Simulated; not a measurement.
## MgSe, pressure series

The reference is MgSe in the rock salt structure (space group Fm-3m, No. 225; a = 5.472 Å).

Cell and atoms are relaxed at each pressure.

Level of theory: plane-wave PAW DFT at the r2SCAN level (unnamed code 500 eV), no spin-orbit coupling.

```csv
pressure (GPa),band gap (eV)
-2,2.42
-1,2.45
0,2.48
0.9,?
2.1,2.53
4.5,2.58
9,2.66
15,2.75
```

Problem. Fit E_g = E₀ + αP + βP² to the rows shown and predict the withheld row.

Solution. Least squares on the printed values gives E₀ = 2.48 eV, α = 25.1 meV/GPa, β = -0.46 meV/GPa² (largest residual 0.00 eV); this predicts 2.50 eV, and the run gives 2.50 eV, in agreement.

Load acts through the strain it causes; cell and atoms are relaxed under it. Whether these cells are dynamically stable was not tested. Competing high-pressure phases were not computed.
